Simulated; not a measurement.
**Response to strain in Na3Sb**

The parent structure is Na₃Sb (space group P6_3/mmc, No. 194; a = 5.3122 Å, c = 9.4529 Å).

Strains are applied to the cell and any free atomic positions relax.

Method: PBEsol (PAW, no SOC).

Notes on the quantities. energy relative to the base: free energy F.

```csv
isotropic strain (%),energy relative to the base (meV/atom)
0,0.0
0.75,0.9
1.5,3.5
2.25,?
3,13.5
```

Q: Fit ΔE = Aε² + Bε³ (ε in %) to the rows shown and predict the withheld row.

A: Least squares on the printed values gives A = 1.61 and B = -0.038 meV/atom (largest residual 0.0 meV/atom); this predicts 7.7 meV/atom, and the run gives 7.8 meV/atom, in agreement.

Stability against distortions was not tested.
